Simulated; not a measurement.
Work function of Au(100) slab, unreconstructed by several functionals

All runs by the program (plane waves, PAW, no spin-orbit coupling): 7 layers on the in-plane lattice of PBE, ions relaxed at each level.

```json
[
 {"level": "LDA", "work function (eV)": "5.42", "rough cost against PBE (one kind of shared host)": "within a factor of 2"},
 {"level": "PBE", "work function (eV)": "___", "rough cost against PBE (one kind of shared host)": "1"},
 {"level": "PBEsol", "work function (eV)": "5.16", "rough cost against PBE (one kind of shared host)": "within a factor of 2"},
 {"level": "r2SCAN", "work function (eV)": "___", "rough cost against PBE (one kind of shared host)": "about 3 times"}
]
```

Fill in the missing entries.


- PBE, work function (eV): 5.11
- r2SCAN, work function (eV): 5.10

The program is a quantum-chemistry and plane-wave code.
